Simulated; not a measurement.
Cubic perovskite CsCaF3, treated with PBE+SOC (plane waves, PAW).

Run with plane-wave cutoff 520 eV, PAW data made under PBE.

Computed at the level's own relaxed cell.

Q: What does this level give for the volume per atom and equilibrium lattice constant a?

A: 
* **volume per atom**: 19.22 Å³/atom
* **equilibrium lattice constant a**: 4.581 Å

Note: the relaxation could not lower the start's symmetry, so the cell can be a saddle point above a distorted one.

Static lattice: no zero-point or thermal effects.
